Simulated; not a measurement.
Step 4 of a relaxation of a melt-quenched model of amorphous Zr$_{20}$O$_{43}$La$_{2}$. It is a model cell: composition and starting density were chosen by hand, and all elements were melted together.

```yaml
crystal:
  lattice:
    - [9.47755, -0.11434, -0.12992]
    - [-0.11434, 9.51090, 0.08931]
    - [-0.12992, 0.08931, 9.47537]
  atoms:
    - { symbol: Zr, position: [0.53936, 0.38041, 0.60028] }
    - { symbol: Zr, position: [0.04372, 0.92610, 0.58333] }
    - { symbol: Zr, position: [0.91244, 0.59043, 0.61457] }
    - { symbol: Zr, position: [0.39966, 0.36636, 0.99850] }
    - { symbol: Zr, position: [0.95263, 0.50525, 0.96733] }
    - { symbol: Zr, position: [0.39932, 0.60596, 0.24527] }
    - { symbol: Zr, position: [0.06583, 0.12639, 0.87902] }
    - { symbol: Zr, position: [0.60135, 0.62126, 0.85397] }
    - { symbol: Zr, position: [0.22148, 0.95217, 0.13446] }
    - { symbol: Zr, position: [0.04550, 0.67273, 0.28094] }
    - { symbol: Zr, position: [0.17864, 0.35288, 0.65853] }
    - { symbol: Zr, position: [0.74122, 0.09723, 0.60324] }
    - { symbol: Zr, position: [0.31179, 0.69960, 0.58303] }
    - { symbol: Zr, position: [0.71331, 0.23382, 0.92691] }
    - { symbol: Zr, position: [0.13422, 0.34008, 0.31559] }
    - { symbol: Zr, position: [0.66666, 0.75280, 0.43501] }
    - { symbol: Zr, position: [0.61065, 0.92946, 0.12473] }
    - { symbol: Zr, position: [0.92096, 0.05209, 0.25957] }
    - { symbol: Zr, position: [0.88316, 0.84854, 0.91776] }
    - { symbol: Zr, position: [0.42027, 0.99159, 0.77345] }
    - { symbol: O, position: [0.27142, 0.92434, 0.59100] }
    - { symbol: O, position: [0.22364, 0.58099, 0.37548] }
    - { symbol: O, position: [0.59067, 0.72735, 0.22228] }
    - { symbol: O, position: [0.93489, 0.28075, 0.94613] }
    - { symbol: O, position: [0.72172, 0.28242, 0.70667] }
    - { symbol: O, position: [0.01427, 0.99197, 0.05357] }
    - { symbol: O, position: [0.45623, 0.57352, 0.02241] }
    - { symbol: O, position: [0.27919, 0.29437, 0.47181] }
    - { symbol: O, position: [0.84345, 0.65230, 0.82320] }
    - { symbol: O, position: [0.44379, 0.75737, 0.76275] }
    - { symbol: O, position: [0.62289, 0.22968, 0.45721] }
    - { symbol: O, position: [0.53939, 0.49292, 0.38729] }
    - { symbol: O, position: [0.77016, 0.07591, 0.09550] }
    - { symbol: O, position: [0.26664, 0.01681, 0.93422] }
    - { symbol: O, position: [0.42577, 0.99185, 0.19788] }
    - { symbol: O, position: [0.21912, 0.29948, 0.88309] }
    - { symbol: O, position: [0.83685, 0.05340, 0.80874] }
    - { symbol: O, position: [0.57953, 0.96133, 0.59238] }
    - { symbol: O, position: [0.03212, 0.48281, 0.17401] }
    - { symbol: O, position: [0.04461, 0.49499, 0.76827] }
    - { symbol: O, position: [0.16938, 0.12889, 0.25669] }
    - { symbol: O, position: [0.05422, 0.88375, 0.32748] }
    - { symbol: O, position: [0.66134, 0.57340, 0.63256] }
    - { symbol: O, position: [0.04790, 0.88827, 0.79278] }
    - { symbol: O, position: [0.09069, 0.70782, 0.56367] }
    - { symbol: O, position: [0.84191, 0.61390, 0.38425] }
    - { symbol: O, position: [0.92463, 0.25728, 0.28275] }
    - { symbol: O, position: [0.30920, 0.40318, 0.18625] }
    - { symbol: O, position: [0.91284, 0.07048, 0.48578] }
    - { symbol: O, position: [0.72912, 0.93313, 0.31856] }
    - { symbol: O, position: [0.54066, 0.40508, 0.83400] }
    - { symbol: O, position: [0.10174, 0.14604, 0.67301] }
    - { symbol: O, position: [0.24142, 0.74521, 0.16050] }
    - { symbol: O, position: [0.56639, 0.27617, 0.09414] }
    - { symbol: O, position: [0.44544, 0.75220, 0.43592] }
    - { symbol: O, position: [0.95707, 0.71421, 0.07472] }
    - { symbol: O, position: [0.67247, 0.80087, 0.96170] }
    - { symbol: O, position: [0.84264, 0.80774, 0.57864] }
    - { symbol: O, position: [0.34859, 0.49755, 0.65137] }
    - { symbol: O, position: [0.56061, 0.05762, 0.91595] }
    - { symbol: O, position: [0.75267, 0.46221, 0.00660] }
    - { symbol: O, position: [0.02721, 0.41819, 0.51021] }
    - { symbol: O, position: [0.42896, 0.18326, 0.67526] }
    - { symbol: La, position: [0.40236, 0.08639, 0.43273] }
    - { symbol: La, position: [0.72413, 0.39928, 0.26469] }
```

Computed with PBE, scalar-relativistic without spin-orbit coupling (plane waves to 420 eV, PAW). Sampling: the zone centre alone; Fermi-Dirac width 0.02 eV; no spin polarisation.

Problem. What forces act on the atoms?

Solution. 
```tsv
atom	Fx	Fy	Fz
Zr1	-0.08	0.11	0.05
Zr2	-0.03	-0.06	-0.04
Zr3	-0.01	0.15	-0.05
Zr4	-0.05	-0.01	0.05
Zr5	0.14	0.11	0.07
Zr6	0.08	-0.05	-0.16
Zr7	0.19	0.01	-0.08
Zr8	0.01	0.03	0.03
Zr9	-0.04	-0.09	0.08
Zr10	0.15	0.03	0.07
Zr11	-0.06	-0.05	0.00
Zr12	0.20	0.00	-0.07
Zr13	-0.12	-0.06	0.13
Zr14	-0.02	0.00	0.10
Zr15	0.00	0.05	-0.03
Zr16	0.27	-0.10	-0.11
Zr17	-0.03	-0.08	-0.09
Zr18	0.00	0.07	0.02
Zr19	-0.04	-0.04	0.17
Zr20	-0.03	-0.11	0.08
O21	-0.02	0.04	0.04
O22	-0.09	-0.05	0.09
O23	0.06	0.04	0.11
O24	-0.04	0.02	0.05
O25	-0.04	0.04	-0.04
O26	0.06	0.01	0.00
O27	-0.03	-0.06	0.05
O28	0.10	-0.05	0.03
O29	-0.08	-0.08	-0.06
O30	0.00	0.08	-0.05
O31	-0.02	0.04	0.07
O32	-0.08	-0.01	0.19
O33	-0.19	-0.06	-0.02
O34	0.04	-0.02	-0.22
O35	0.01	-0.02	0.11
O36	0.02	-0.01	0.01
O37	-0.05	0.08	0.06
O38	-0.08	-0.02	0.07
O39	0.02	-0.06	-0.05
O40	0.03	0.03	0.05
O41	0.01	-0.05	0.07
O42	0.03	0.03	0.02
O43	0.10	0.04	-0.07
O44	0.10	0.05	-0.01
O45	-0.03	0.03	0.00
O46	0.09	0.14	0.06
O47	-0.04	-0.01	-0.07
O48	-0.05	0.02	0.03
O49	-0.07	-0.10	0.10
O50	0.01	-0.01	0.08
O51	0.01	-0.10	-0.17
O52	-0.05	-0.11	0.01
O53	-0.02	0.05	0.03
O54	0.04	-0.04	-0.03
O55	-0.04	0.06	-0.01
O56	-0.09	-0.03	-0.08
O57	-0.07	0.11	-0.01
O58	-0.08	0.03	-0.06
O59	0.09	-0.01	-0.04
O60	0.11	0.00	-0.05
O61	-0.05	0.02	-0.01
O62	-0.08	-0.02	-0.07
O63	-0.04	-0.05	0.06
La64	-0.04	0.04	-0.29
La65	-0.02	0.05	-0.20
```
(forces in eV/Å)
